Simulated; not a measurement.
Amorphous cells of 8 compositions: the gap between the highest filled and lowest empty level at the zone centre, by PBE and by a single point of r2SCAN on the same geometry (PBE, scalar-relativistic without spin-orbit coupling (plane waves to 420 eV, PAW); r2SCAN at 500 eV). The networks come from melt-quench runs on the CHGNet potential or by ab initio MD at compositions and starting densities chosen by hand, with anions pushed apart in the CHGNet dynamics, and DFT then relaxed them. The cells are small and were quenched far faster than real films, so single cells scatter. Defect or tail levels can set these gaps. The rows are the first to finish with both values and no moments.

```tsv
cell	PBE gap x (eV)	r2SCAN gap y (eV)
A (In42O63, 6.26 g/cm3)	0.29	0.73
B (Si64O64, 2.28 g/cm3)	0.37	0.44
C (In12Ga12Zn12O48, 5.74 g/cm3)	0.76	withheld
D (Hf19O36, 9.06 g/cm3)	0.84	0.99
E (Hf36O70, 8.40 g/cm3)	0.99	1.19
F (Nb40O100, 4.30 g/cm3)	2.65	3.02
G (Al52O78, 2.97 g/cm3)	2.85	3.47
H (Si20Al32O88, 2.86 g/cm3)	3.81	4.43
```

Problem. Fit a straight line through the 7 full rows and predict the withheld value for C (In12Ga12Zn12O48, 5.74 g/cm3).

Solution. Means: x = 1.686, y = 2.039. Slope = Σ(Δx Δy) / Σ(Δx²) = 13.1 / 11.68 = 1.12; the r.m.s. residual is 0.132. Prediction: 2.039 + 1.12 × (0.76 − 1.686) = 1.00. The run gave 1.20, 0.20 above the line.
